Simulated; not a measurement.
# Response to strain in PbF2

Take PbF$_{2}$ in the fluorite structure (space group Fm-3m, No. 225) as the base.

```xyz
3
Lattice="0.0000 3.0004 3.0004 3.0004 0.0000 3.0004 3.0004 3.0004 0.0000" Properties=species:S:1:pos:R:3 pbc="T T T"
Pb     0.0000     0.0000     0.0000
F      4.5006     4.5006     4.5006
F      1.5002     1.5002     1.5002
```

Cartesian axes are those of the cell as printed.

Strains are applied to the cell and any free atomic positions relax; under biaxial strain the out-of-plane vector relaxes too; under stress the whole cell relaxes.

Levels (PAW): PBE (420 eV, no SOC); PBEsol (420 eV, scalar-relativistic without spin-orbit coupling).

The base cell above is that of PBE; each level relaxes its own structures.

Notes on the quantities. energy relative to the base: free energy F.

| case | energy relative to the base, PBE | energy relative to the base, PBEsol |
|---|---|---|
| biaxial strain +1.05 %, plane normal [110], relaxed out of plane | +1.1 meV/atom | … |
| biaxial strain +1.80 %, plane normal [110], relaxed out of plane | +3.2 meV/atom | … |
| biaxial strain +2.65 %, plane normal [111], relaxed out of plane | +6.4 meV/atom | +6.9 meV/atom |
| isotropic strain +0.80 % | +2.1 meV/atom | +2.3 meV/atom |
| isotropic strain +1.57 % | +7.8 meV/atom | … |
| uniaxial stress, 0.5 GPa compression along x | +0.2 meV/atom | +0.2 meV/atom |

Q: Some entries are withheld; estimate them.

A: 
- biaxial strain +1.05 %, plane normal [110], relaxed out of plane, energy relative to the base, PBEsol: +1.2 meV/atom
- biaxial strain +1.80 %, plane normal [110], relaxed out of plane, energy relative to the base, PBEsol: +3.3 meV/atom
- isotropic strain +1.57 %, energy relative to the base, PBEsol: +8.5 meV/atom

The two levels differ by at most about 0.7 meV/atom. They put the cases in the same order.

A biaxial case was relaxed in a doubled cell and then solved in the primitive one. Stability under load was not tested beyond the relaxation.
